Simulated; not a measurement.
Start from KBr in the rock salt structure (space group Fm-3m, No. 225; a = 6.705 Å). Axes: x, y, z lie along the cube axes.

Modification: a pure shear with ε_xy = ε_yx = 0.0200, atoms relaxed at fixed cell.

Level of theory: PBE, without spin-orbit coupling.

**Question.** Give the band edges at the high-symmetry points of the new zone, measured from its valence-band maximum.

**Answer.** 
```json
[
 {"point": "Γ", "valence edge (eV)": "0.00", "conduction edge (eV)": "4.26"},
 {"point": "X", "valence edge (eV)": "-0.25", "conduction edge (eV)": "5.86"},
 {"point": "F₂", "valence edge (eV)": "-0.41", "conduction edge (eV)": "6.59"},
 {"point": "Σ₀", "valence edge (eV)": "-0.41", "conduction edge (eV)": "6.59"},
 {"point": "Y₀", "valence edge (eV)": "-0.28", "conduction edge (eV)": "6.47"},
 {"point": "U₀", "valence edge (eV)": "-0.28", "conduction edge (eV)": "6.47"},
 {"point": "R", "valence edge (eV)": "-0.34", "conduction edge (eV)": "6.44"},
 {"point": "W", "valence edge (eV)": "-0.53", "conduction edge (eV)": "7.27"},
 {"point": "S", "valence edge (eV)": "-0.28", "conduction edge (eV)": "6.45"},
 {"point": "T", "valence edge (eV)": "-0.31", "conduction edge (eV)": "5.87"}
]
```

The gap is 4.26 eV, direct at Γ.

The cells carry an imposed strain or load. No phonon test of stability was made. Labels are those of the standard path for the cell's own space group.
